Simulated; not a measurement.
Consider InP in the zinc blende structure (space group F-43m, No. 216; a = 5.8784 Å). Axes: x, y, z lie along the cube axes.

All numbers come from PBEsol, PAW, 420 eV (without spin-orbit coupling).

The change: uniaxial strain ε_zz = −1.50 %, all other strain components held at zero; the atoms relax in the strained cell.

Predict the stress tensor and what it implies for the stiffness.

Stress of the strained cell less that of the base (GPa, compression positive):
```
   0.84    0.00    0.00
   0.00    0.84    0.00
   0.00    0.00    1.44
```

Then −Δσ_ii/ε with ε = -0.0150 gives secant stiffness values (nonlinear terms included at this strain): C33 ≈ 96 GPa, C13 ≈ 56 GPa and C23 ≈ 56 GPa.

No phonon test of stability was made.
